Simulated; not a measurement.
Start from AlN in the zinc blende structure (space group F-43m, No. 216; a = 4.403 Å).

Level of theory: PBE (plane waves to 420 eV, PAW, no spin-orbit coupling).

Carriers are added at fixed cell with a uniform background; the Fermi–Dirac width is that of 300 K.

One change was made to it. Results:

| quantity | base | after |
|---|---|---|
| Fermi level relative to the doped band's edge (positive inside the band; to 0.05 eV) | – | +0.05 eV |
| gap character | indirect, Γ → X | indirect, Γ → X |

Which of these changes matches the shifts?
(A) holes 2.0×10^21 cm⁻³
(B) electrons 5.0×10^21 cm⁻³
(C) holes 2.0×10^22 cm⁻³
(D) electrons 7.0×10^20 cm⁻³

A, holes 2.0×10^21 cm⁻³. For comparison, the Fermi level from band edge in the other runs: electrons 7.0×10^20 cm⁻³ gives +0.35 eV; holes 2.0×10^22 cm⁻³ gives +0.40 eV; electrons 5.0×10^21 cm⁻³ gives +1.10 eV.

Charged cell with a jellium background: band edges are those of the host's band count, energies are not comparable with the neutral cell, and many-body gap narrowing is missing. No phonon test of stability was made. This is not the structure that AlN has at room temperature and ambient pressure.

The program is a first-principles code.
